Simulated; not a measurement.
Base system: PbTiO₃ in the cubic perovskite structure (space group Pm-3m, No. 221; a = 3.935 Å). Axes: x, y, z lie along the cube axes.

All numbers come from plane-wave PAW DFT at the r2SCAN level (unnamed code 500 eV), spin-orbit coupling left out.

Strains are applied to the cell and any free atomic positions relax; under biaxial strain the out-of-plane vector relaxes too.

One change was made to it. Results:

```tsv
quantity	base	after
pressure	0.00 GPa	6.55 GPa
energy relative to the base (free energy F)	0 meV/atom	+7.5 meV/atom
```

Problem. Name the change that was made.
A. isotropic strain −0.68 %
B. isotropic strain +1.20 %
C. uniaxial strain ε_zz = −1.19 %
D. isotropic strain −1.05 %
E. biaxial strain +3.87 %, plane normal [110], relaxed out of plane

Solution. D, isotropic strain −1.05 %. For comparison, the energy relative to the base in the other runs: isotropic strain +1.20 % gives +9.1 meV/atom; isotropic strain −0.68 % gives +3.1 meV/atom; uniaxial strain ε_zz = −1.19 % gives +1.8 meV/atom; biaxial strain +3.87 %, plane normal [110], relaxed out of plane gives +38 meV/atom.

No phonon test of stability was made. All final runs are without spin polarisation. Many cubic perovskites are stable only at high temperature; tilts and polar distortions were not tested. This is not the structure that PbTiO3 has at room temperature and ambient pressure.
